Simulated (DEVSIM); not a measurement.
Structure: TiN/SiO2/p-Si capacitor, at 300 K.

```csv
layer (left to right),material,thickness (nm),Na (cm⁻³)
1,SiO2,17.0,-
2,Si,1700,1.2e17
```

Metal gate on the left, work function 4.7 eV. Fixed charge at the semiconductor interface 2.2e10 cm⁻² (in units of +e); no interface traps.

The device is made up for the run: typed textbook-type constants, with dimensions and the other settings drawn at random. Values at 300 K.

```
parameter      SiO2       Si
-------------  ----  -------
gap (eV)          9    1.124
affinity (eV)   0.9     4.05
permittivity    3.9     11.7
Nc (cm⁻³)         -  2.86e19
Nv (cm⁻³)         -   3.1e19
```

Model (solved in DEVSIM): 1D Poisson equation in equilibrium, Boltzmann statistics, complete ionisation; no quantum confinement or tunnelling. Metal contacts follow the ideal Schottky-Mott rule: no Fermi-level pinning, no interface dipoles.

Q: Tabulate band edges, carrier densities and field at 0.6 V on the gate.

A: Energies count from the Fermi level of the right contact; mesh points crowd at the junctions.

| x (μm) | Ec (eV) | Ev (eV) | n (cm⁻³) | p (cm⁻³) | field (V/cm) |
|---|---|---|---|---|---|
| 0.000 | 3.200 | -5.800 | < 1e2 | < 1e2 | 330000 |
| 0.001292 | 3.243 | -5.758 | < 1e2 | < 1e2 | 330000 |
| 0.003821 | 3.326 | -5.674 | < 1e2 | < 1e2 | 330000 |
| 0.008500 | 3.480 | -5.520 | < 1e2 | < 1e2 | 330000 |
| 0.01425 | 3.669 | -5.331 | < 1e2 | < 1e2 | 330000 |
| 0.01625 | 3.735 | -5.265 | < 1e2 | < 1e2 | 330000 |
| 0.01731 | 0.613 | -0.511 | 1.4e9 | 8.1e10 | 110000 |
| 0.02004 | 0.643 | -0.481 | 4.5e8 | 2.6e11 | 110000 |
| 0.02500 | 0.694 | -0.430 | 6.2e7 | 1.9e12 | 98000 |
| 0.03580 | 0.790 | -0.334 | 1600000 | 7.5e13 | 78000 |
| 0.05932 | 0.923 | -0.201 | 9000 | 1.3e16 | 36000 |
| 0.1359 | 0.980 | -0.144 | 970 | 1.2e17 | 110 |
| 0.2774 | 0.980 | -0.144 | 970 | 1.2e17 | ≈ 0 |
| 0.5856 | 0.980 | -0.144 | 970 | 1.2e17 | ≈ 0 |
| 1.271 | 0.980 | -0.144 | 970 | 1.2e17 | ≈ 0 |
| 1.513 | 0.980 | -0.144 | 970 | 1.2e17 | ≈ 0 |
| 1.624 | 0.980 | -0.144 | 970 | 1.2e17 | ≈ 0 |
| 1.675 | 0.980 | -0.144 | 970 | 1.2e17 | ≈ 0 |
| 1.702 | 0.980 | -0.144 | 970 | 1.2e17 | ≈ 0 |
| 1.711 | 0.980 | -0.144 | 970 | 1.2e17 | ≈ 0 |
| 1.715 | 0.980 | -0.144 | 970 | 1.2e17 | ≈ 0 |
| 1.717 | 0.980 | -0.144 | 970 | 1.2e17 | ≈ 0 |
